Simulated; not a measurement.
Base system: MoTe2 in the 2H-MoS2 type structure (space group P6_3/mmc, No. 194; layered, stacked along the Cartesian z axis).

```xyz
6
Lattice="3.4966 0.0000 0.0000 -1.7483 3.0282 0.0000 0.0000 0.0000 13.6958" Properties=species:S:1:pos:R:3 pbc="T T T"
Mo     0.0000     2.0188    10.2719
Mo     1.7483     1.0094     3.4240
Te     0.0000     2.0188     1.6069
Te     1.7483     1.0094     8.4548
Te     1.7483     1.0094    12.0890
Te     0.0000     2.0188     5.2411
```

Cartesian axes are those of the cell as printed.

Level of theory: DFT with PBE-D3(BJ), PAW potentials and a 420 eV plane-wave cutoff, no spin-orbit coupling.

Strains are applied to the cell and any free atomic positions relax.

One change was made to it. Results:

The band gap falls by 0.27 eV, from 0.60 eV to 0.33 eV; the pressure (mean of the normal stresses, compression positive) goes from zero to 4.90 GPa; the smallest direct gap decreases by 0.358 eV, from 1.03 eV to 0.68 eV; the gap character goes from indirect, Γ → K–Γ (44 % along) to indirect, K–Γ (81 % along) → K–Γ (44 % along); the energy increases by 25 meV/atom.

Problem. Which change produced these results?
(A) strain tensor (xx, yy, zz, yz, xz, xy) = (−1.97, −1.27, +0.41, +0.44, −1.74, −0.23) %
(B) tensor shear ε_yz = −0.45 %
(C) strain tensor (xx, yy, zz, yz, xz, xy) = (+0.70, −1.58, +0.75, −2.79, −0.73, +1.43) %
(D) isotropic strain −1.26 %
(E) isotropic strain −2.54 %

Solution. E, isotropic strain −2.54 %. For comparison, the band gap in the other runs: tensor shear ε_yz = −0.45 % gives 0.60 eV; isotropic strain −1.26 % gives 0.48 eV; strain tensor (xx, yy, zz, yz, xz, xy) = (+0.70, −1.58, +0.75, −2.79, −0.73, +1.43) % gives 0.58 eV; strain tensor (xx, yy, zz, yz, xz, xy) = (−1.97, −1.27, +0.41, +0.44, −1.74, −0.23) % gives 0.61 eV.

With Te present, leaving out spin-orbit coupling can change the band edges. Whether these cells are dynamically stable was not tested. The D3 term's C6 switches between coordination references near this geometry, which can add small steps to energies. Labels are those of the standard path for the cell's own space group.
